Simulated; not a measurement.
Consider ZnSe in the zinc blende structure (space group F-43m, No. 216; a = 5.6661 Å).

Perturbation: every Se is replaced by Te, then cell and atoms are relaxed.

Levels (PAW, earlier PAW set): r2SCAN (500 eV, without spin-orbit coupling); HSE06 (420 eV, scalar-relativistic without spin-orbit coupling); HSE06+SOC (420 eV, spin-orbit coupling included).

One geometry, relaxed with r2SCAN, under each level:

The valence-band top lists the three highest levels at Γ (Kramers pairs under SOC), from the VBM.

| level | band gap | lowest conduction level above the VBM at special points | valence-band top at Γ |
|---|---|---|---|
| r2SCAN | 1.78 eV | Γ 1.78 eV; L 2.20 eV; X 2.60 eV | 0.00, 0.00, 0.00 eV |
| HSE06 | 2.23 eV | Γ 2.23 eV; L 2.68 eV; X 3.08 eV | – |
| HSE06+SOC | 1.92 eV | Γ 1.92 eV; L 2.37 eV; X 2.76 eV | 0.00, 0.00, -0.98 eV |

Single points use the geometry relaxed with r2SCAN. The spin-orbit shifts are approximate. With Te present, leaving out spin-orbit coupling can change the band edges. No phonon test of stability was made.
